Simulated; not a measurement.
## What pressure 22.5 GPa does to NbP

Take NbP (space group I4_1md, No. 109; a = 3.340 Å, c = 11.448 Å) as the base.

Modification: a hydrostatic pressure of 22.5 GPa.

The values are results of r2SCAN/PAW, no spin-orbit coupling, not measurements. k-mesh 20×20×20 (Γ-centred); smearing 0.05 eV (Fermi–Dirac).

- Volume per atom: 14.51 Å³ (base 15.96 Å³)
- Density: 7.09 g/cm³ (base 6.44 g/cm³)
- Lattice parameter a: 3.254 Å (base 3.340 Å)
- c/a ratio: 3.368 (base 3.428)
- Shortest interatomic distance: 2.460 Å (base 2.540 Å)
- Enthalpy H = E + PV relative to the base's energy: +2.13 eV/atom
- Band gap: zero (base zero)

Load acts through the strain it causes; cell and atoms are relaxed under it. No phonon test of stability was made. No other phases were tried under pressure. All final runs are without spin polarisation. The zero gap is a property of the material: NbP is a Weyl semimetal, and its filled and empty bands overlap in energy both with and without the pressure.
